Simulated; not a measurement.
Surface: wurtzite AlN(10-10), 3x2 cell, 3 double layers, lowest double layer fixed; cell 9.3 x 10.0 Å; about 6 Å thick over the host's atoms, 24 atoms held. The numbers are results of PBE-D3(BJ) (plane waves to 420 eV, PAW), not measurements. Sampling: 1x1x1 k points. The slab states were run without spin polarisation. A thicker slab, a larger cell or a denser mesh can move such energies by a tenth of an eV or more. Barriers come from a climbing-image nudged elastic band between relaxed ends, or a saddle search from its top (force threshold 0.05 eV/Å), without zero-point or thermal terms. The saddle order is not shown. The ends were relaxed from one prepared geometry each.

Step: NH3 dissociates at its N-H bond, N on Al and H on N (to an N site 3.2 Å from the first). Bonds to break: N(a0)-H(a2). Bonds to form or keep: N(24)-H(a2), Al(37)-N(a0).

Relaxed start, atoms near the reaction:

```
atom    x (Å)   y (Å)  z (Å)
------  -----  ------  -----
N(0)    0.010   1.865  7.230
Al(1)   0.006   0.110  6.977
Al(2)   1.556   2.450  6.432
N(3)    1.578   4.346  6.371
Al(4)   1.559  -0.026  4.497
N(5)    1.563   1.871  4.564
N(12)   0.007   6.842  7.220
Al(13)  0.011   5.089  6.955
Al(14)  1.573   7.411  6.449
N(15)   1.556  -0.638  6.353
Al(16)  1.577   4.957  4.529
N(17)   1.560   6.855  4.562
N(24)   3.114   1.850  7.247
Al(25)  3.114   0.086  6.982
Al(26)  4.673   2.450  6.432
N(27)   4.651   4.346  6.370
Al(28)  4.669  -0.026  4.497
N(29)   4.665   1.871  4.564
Al(30)  3.114   2.473  3.719
N(31)   3.114   4.362  3.661
N(36)   3.114   6.861  7.232
Al(37)  3.115   5.062  7.202
Al(38)  4.655   7.411  6.449
N(39)   4.672  -0.637  6.353
Al(40)  4.651   4.957  4.529
N(41)   4.669   6.855  4.562
N(48)   6.218   1.865  7.231
Al(49)  6.223   0.110  6.977
N(60)   6.222   6.841  7.220
Al(61)  6.218   5.089  6.954
N(a0)   3.116   4.085  8.949
H(a1)   2.294   4.239  9.536
H(a2)   3.114   3.075  8.597
H(a3)   3.939   4.236  9.535
```

Task: Is there a barrier, and what are it and the reaction energy?

Result: Barrier 0.13 eV forward and 0.22 eV back, reaction energy -0.09 eV.

Task: How long are the bonds that change, at the top of the path?

Result: 
| pair | start (Å) | top (Å) | end (Å) |
|---|---|---|---|
| N(24)-H(a2) | 1.82 | 1.32 | 1.05 |
| Al(37)-N(a0) | 2.00 | 1.94 | 1.87 |
| N(a0)-H(a2) | 1.07 | 1.32 | 2.03 |
